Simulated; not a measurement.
# ZnSnAs2: response to strain

The parent structure is ZnSnAs2 in the chalcopyrite structure (space group I-42d, No. 122; a = 5.839 Å, c = 11.737 Å).

Strains are applied to the cell and any free atomic positions relax.

All numbers come from PBEsol/PAW, without spin-orbit coupling.

Notes on the quantities. energy relative to the base: free energy F.

| isotropic strain (%) | energy relative to the base (meV/atom) |
|---|---|
| -3 | 43.1 |
| -2.25 | 23.5 |
| -1.5 | ? |
| -0.75 | 2.5 |
| 0 | 0.0 |

Task: Fit ΔE = Aε² + Bε³ (ε in %) to the rows shown and predict the withheld row.

Result: Least squares on the printed values gives A = 4.22 and B = -0.19 meV/atom (largest residual 0.0 meV/atom); this predicts 10.1 meV/atom, and the run gives 10.2 meV/atom, in agreement.

A case with no gap was solved on a k-mesh chosen for an insulator, which is coarse for it. No phonon test of stability was made. The final runs are not spin-polarised.
